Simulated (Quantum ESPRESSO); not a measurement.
**Several settings converged on Si (P6_3/mmc, 4 atoms in the cell)**

```xyz
4
Lattice="3.8122 0.0000 0.0000 -1.9061 3.3014 0.0000 0.0000 0.0000 6.3010" Properties=species:S:1:pos:R:3 pbc="T T T"
Si     0.0000     2.2010     0.3970
Si     1.9061     1.1005     5.9039
Si     1.9061     1.1005     3.5475
Si     0.0000     2.2010     2.7535
```

Base method: LDA (PW92), PseudoDojo standard norm-conserving (LDA) pseudopotentials (plane waves; Quantum ESPRESSO).

Base settings: ecutwfc = 35 Ry; occupations = smearing; smearing = fermi-dirac; degauss = 0.0036749 Ry; potentials = {Si: Si.upf}; K_POINTS = automatic 8 8 4 0 0 0; conv_thr = 1e-09 Ry; mixing_beta = 0.4.

The count of work is k-points × plane waves × bands × iterations; it is no time. Core times come from one kind of shared machine, to one figure; runs under 30 s give none.

**Zone-centre phonons against the mesh**

In this ladder: ph.x.tr2_ph = 1e-14; ph.x.fildyn = dyn.G; dynmat.x.fildyn = dyn.G; dynmat.x.asr = simple.

Frequencies are those of the unrelaxed cell, without the LO-TO term of polar crystals.

Only quantities that move along the ladder and can be compared are tabulated.

| K_POINTS | highest zone-centre frequency (cm⁻¹) | lowest optical frequency (cm⁻¹) | core time / last (rough) |
|---|---|---|---|
| automatic 3 3 2 0 0 0 | 522.1 | 57.5 | – |
| automatic 4 4 2 0 0 0 | 506.4 | 80.6 | – |
| automatic 5 5 3 0 0 0 | 505.1 | 92.4 | 0.03 |
| automatic 6 6 4 0 0 0 | 502.8 | 95.0 | 0.05 |
| automatic 10 10 5 0 0 0 | 502.9 | 98.3 | 0.1 |
| automatic 12 12 6 0 0 0 | 502.9 | 98.5 | 0.2 |
| automatic 15 15 8 0 0 0 | 502.9 | 98.6 | 0.4 |
| automatic 23 23 12 0 0 0 | 502.9 | 98.6 | 1 |

Coarsest K_POINTS that holds the highest zone-centre frequency within 2 cm⁻¹ of the last step, with all finer ones: automatic 6 6 4 0 0 0, at about 0.05 of the last step's time; the step before is off by 2.2 cm⁻¹.

Coarsest K_POINTS that holds the lowest optical frequency within 1 cm⁻¹ of the last step, with all finer ones: automatic 10 10 5 0 0 0, at about 0.1 of the last step's time; the step before is off by 3.5 cm⁻¹.

**The force threshold of a relaxation**

On Si (P3m1, 4 atoms in the cell): one atom moved by 0.15 angstrom.

In this ladder: calculation = relax; tprnfor = default; tstress = default.

The mesh stays at the base's, so the ladder's end is converged at best in this setting alone.

Only quantities that move along the ladder and can be compared are tabulated.

```csv
forc_conv_thr,largest force left (eV/Å),relaxation steps,core time / last (rough)
0.0078 Ry/bohr,0.0886,4,0.6
0.0039 Ry/bohr,0.0886,4,0.5
0.0019 Ry/bohr,0.0315,5,0.6
0.0012 Ry/bohr,0.0116,6,0.7
0.00078 Ry/bohr,0.0116,6,0.7
0.00039 Ry/bohr,0.0073,7,0.7
0.00019 Ry/bohr,0.0021,8,0.9
7.8e-05 Ry/bohr,0.0005,9,0.9
3.9e-05 Ry/bohr,0.0005,9,1
```

Coarsest forc_conv_thr that holds the largest force left within 0.005 eV/Å of the last step, with all finer ones: 0.00019 Ry/bohr; the step before is off by 0.0069 eV/Å.

**The size of a vacancy's supercell**

On Si (P6_3/mmc, 8 atoms in the cell), and larger cells.

Steps: 2 x 1 x 1 supercell, one Si atom taken out, nothing relaxed; 2 x 2 x 1 supercell, one Si atom taken out, nothing relaxed; and so on, with the mesh thinned in proportion. The largest cell has only 32 atoms, and vacancies in silicon converge slowly with cell size, so the last step is no converged value for a lone vacancy.

Only quantities that move along the ladder and can be compared are tabulated.

```tsv
atoms	unrelaxed vacancy energy (eV)	count of work / last	core time / last (rough)
8	3.255	0.34	0.2
16	3.332	0.40	0.3
32	3.315	1.0	1
```

Smallest size that holds the unrelaxed vacancy energy within 0.05 eV of the last step, with all finer ones: 16, at 0.40 of the last step's count of work and about 0.3 of the last step's time; the step before is off by 0.059 eV.

On the base run: the starting cell comes from a database of computed structures (which also holds hypothetical and non-ambient phases and stackings), without a prior relaxation at this level. Its lattice was rescaled by up to half a per cent.
